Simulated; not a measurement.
Base system: VN in the rock salt structure (space group Fm-3m, No. 225; a = 4.1163 Å; ferromagnetic; relaxed with 0.1 eV smearing). Axes: x, y, z lie along the cube axes.

All numbers come from an electronic-structure code, r2SCAN, PAW, cutoff 500 eV, no spin-orbit coupling.

For the base:

| Quantity | Value |
|---|---|
| Shortest interatomic distance | 2.058 Å |
| Magnetic state | ferromagnetic |

Now apply this change: tensor shear ε_xy = +0.93 % (engineering shear γ = 0.0186); the atoms relax in the strained cell.

### Question
Estimate the effect on the stress.

### Answer
The stress (xx, yy, zz, yz, xz, xy; compression positive) amounts to (0.4, 0.4, 0.0, 0.0, 0.0, -1.7) GPa.

### Question
Estimate the effect on the shortest interatomic distance.

### Answer
The shortest interatomic distance stays 2.058 Å.

### Question
What does the calculation give for the energy relative to the base after the change?

### Answer
The energy increases by 0.9 meV/atom.

### Question
Estimate the effect on the magnetic state.

### Answer
The magnetic state is still ferromagnetic.

Other magnetic orders, which the real material may have, were not ruled out. Stability against distortions was not tested. Starting moments died away, wholly or in part, for the base; another magnetic solution may exist.
